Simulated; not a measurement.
Take HgSe in the zinc blende structure (space group F-43m, No. 216; a = 6.1835 Å) as the base.

Calculations: DFT with r2SCAN, PAW potentials and a 500 eV plane-wave cutoff, spin-orbit coupling left out.

Before the change:

```
Item                   Value
-------------------  -------
Lattice parameter a  6.183 Å
Band gap                zero
```

The change: cell and atoms relaxed at a pressure of 9 GPa.

Q: Estimate the effect on the lattice parameter a and band gap.

A: The lattice parameter a shrinks by 0.2626 Å, from 6.183 Å to 5.921 Å; the band gap stays zero.

The mesh was chosen for an insulator and is coarse for the gapless case. With Hg present, leaving out spin-orbit coupling can change the band edges. Load acts through the strain it causes; cell and atoms are relaxed under it. Whether these cells are dynamically stable was not tested. Tetrahedral semiconductors of this kind turn to denser phases somewhere between about 1 and 50 GPa; those were not computed, so compressed cells here can lie past the real transition. All final runs are without spin polarisation. A zero or small gap of HgSe can be the functional's error rather than a property of the material.
